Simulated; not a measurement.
The parent structure is CdSiP2 in the chalcopyrite structure (space group I-42d, No. 122; a = 5.6441 Å, c = 10.5000 Å).

Levels (PAW): PBEsol (420 eV, spin-orbit coupling left out); r2SCAN (500 eV, scalar-relativistic without spin-orbit coupling); HSE06 (420 eV, without spin-orbit coupling).

One geometry, relaxed with PBEsol, under each level:

```tsv
level	band gap	lowest conduction level above the VBM at special points	pressure
PBEsol	1.24 eV	Γ 1.24 eV; S 1.66 eV; S₀ 1.66 eV; M 1.81 eV	0.00 GPa
r2SCAN	[?]	[?]	[?]
HSE06	2.00 eV	Γ 2.00 eV; S 2.45 eV; S₀ 2.45 eV	–
```

**Question.** Give the withheld r2SCAN results.

**Answer.** 
- r2SCAN, band gap: 1.59 eV
- r2SCAN, lowest conduction level above the VBM at special points: Γ 1.59 eV; S 2.00 eV; S₀ 2.00 eV; M 2.17 eV
- r2SCAN, pressure: 1.30 GPa

Single points use the geometry relaxed with PBEsol. Their cutoffs differ, which shifts pressures a little. Whether these cells are dynamically stable was not tested.
